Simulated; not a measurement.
# Al: response to strain

Take Al in the fcc (Cu type) structure (space group Fm-3m, No. 225; a = 3.9937 Å; relaxed with 0.1 eV smearing) as the base. Axes: x, y, z lie along the cube axes.

Strains are applied to the cell and any free atomic positions relax; under biaxial strain the out-of-plane vector relaxes too.

Method: r2SCAN (PAW; 500 eV plane waves; no spin-orbit coupling).

Candidates:
(a) biaxial strain +1.50 %, plane normal [001], relaxed out of plane
(b) biaxial strain +2.00 %, plane normal [001], relaxed out of plane
(c) biaxial strain +0.50 %, plane normal [001], relaxed out of plane
(d) biaxial strain +1.00 %, plane normal [001], relaxed out of plane
(e) biaxial strain +3.00 %, plane normal [001], relaxed out of plane

Notes on the quantities. energy relative to the base: free energy F.

Q: Order them by energy relative to the base, highest first.

A: (e) biaxial strain +3.00 %, plane normal [001], relaxed out of plane (+11 meV/atom), (b) biaxial strain +2.00 %, plane normal [001], relaxed out of plane (+5.1 meV/atom), (a) biaxial strain +1.50 %, plane normal [001], relaxed out of plane (+2.8 meV/atom), (d) biaxial strain +1.00 %, plane normal [001], relaxed out of plane (+1.2 meV/atom), (c) biaxial strain +0.50 %, plane normal [001], relaxed out of plane (+0.3 meV/atom)

Stability against distortions was not tested.
